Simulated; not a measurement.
Base system: TeO₂ (space group P4_12_12, No. 92; a = 4.837 Å, c = 7.469 Å).

Method: PBEsol (PAW; 420 eV plane waves; spin-orbit coupling left out).

Base values:

The smallest direct gap comes out as 2.96 eV and the volume per atom is 14.56 Å³.

It is then changed as follows: cell and atoms relaxed at a pressure of 0.3 GPa.

Problem. How does this affect the smallest direct gap and volume per atom?

Solution. The smallest direct gap hardly moves (2.96 eV against 2.97 eV); the volume per atom decreases by 0.10 Å³ (14.56 Å³ → 14.46 Å³).

Spin-orbit coupling, missing from the scalar runs, can matter with Te. Load acts through the strain it causes; cell and atoms are relaxed under it. No phonon test of stability was made.
